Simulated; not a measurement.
Data:

```
GeSe
1.0
    4.65851    -0.06382    -0.02520
   -2.38453     4.09282     0.00322
   -0.03041    -0.01308     5.75248
Ge Se
2 2
Direct
  0.66513   0.33293   0.03894
  0.33543   0.66730   0.53909
  0.66314   0.33228   0.58609
  0.33629   0.66749   0.08628
```

No spin polarisation.

Computed with PBEsol (PAW; 420 eV plane waves; spin-orbit coupling left out), earlier PAW set. Settings: 8×8×6 k-points, 0.05 eV Fermi–Dirac smearing. The band edges and gaps asked for are those found at points of this mesh; the true extrema can lie between them, which would make the gaps smaller.

**Question.** Estimate the gap character.

**Answer.** Indirect, k = (3/8, 1/4, 0) in the run's primitive reciprocal basis → k = (0.125, 0.125, 0) in the run's primitive reciprocal basis.

**Question.** What pressure (mean of the normal stresses, compression positive) does the calculation give?

**Answer.** 0.37 GPa.

**Question.** Estimate the band gap.

**Answer.** 0.66 eV.

**Question.** Predict the smallest direct gap.

**Answer.** 0.94 eV.

The cells carry an imposed strain or load. Stability against distortions was not tested. The cell was made from GeSe (space group P6_3mc, No. 186; a hypothetical phase, not in the database extracts checked) by this change: strain tensor (xx, yy, zz, yz, xz, xy) = (−1.10, −0.45, +1.19, −0.23, −0.54, −1.36) %.
